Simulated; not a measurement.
```
CELL_PARAMETERS angstrom
      3.75505     0.00000     0.00000
     -1.87752     3.25197     0.00000
      0.00000     0.00000    27.44000
ATOMIC_POSITIONS crystal
  Se 0.66667 0.33333 0.32851
  Zr 0.00000 0.00000 0.38653
  Se 0.33333 0.66667 0.44451
  Se 0.00000 0.00000 0.55402
  Sn 0.66667 0.33333 0.61310
  Se 0.33333 0.66667 0.67223
```

Methods: PBE+D3(BJ) (plane waves to 420 eV, PAW); PBE+D3(BJ) with spin-orbit coupling (plane waves to 420 eV, PAW); HSE06 (plane waves to 420 eV, PAW). Geometries and values that name no level are of the first. Values not marked SOC have no spin–orbit coupling. Its k-point mesh 9×9×1, Fermi–Dirac width 0.01 eV. HSE06 ran on meshes of its own (9×9×1); its edges and gaps are taken over the mesh and over extra points off it, mostly where PBE has its edges. A dipole correction is on.

Q: Name the layers and their stacking, and give its binding, gap and band alignment.

A: SnSe2 (1×1) on ZrSe2 (1×1), started at antiparallel, shifted by (2/3,1/3) (ZrSe2 octahedral (1T); SnSe2 octahedral (1T); facing atoms over hollows or bridges; layers strained to one cell).
- step of the vacuum level across the stack (top less bottom) = +0.04 eV
- in-plane strain of SnSe2 against the same sheet relaxed alone = -1.8 %
- interaction energy of the frozen layers = -22.7 meV/Å²
- interaction energy without the D3 term at this geometry = +3.5 meV/Å²
- PBE gap over the mesh and listed points off it = 0.32 eV, indirect (lowest direct gap 0.94 eV)
- valence and conduction edges under the vacuum level of the lower face = 5.54 and 5.22 eV
- HSE06 gap at the same geometry = 0.95 eV
- PBE+SOC gap at the same geometry = 0.17 eV
- valence and conduction offsets, upper less lower, from the shift of the potential inside the sheets = -0.21 and +0.09 eV
- pair of offsets from the separate layers' vacuum levels = -0.25 and +0.05 eV
- alignment = type I (straddling)
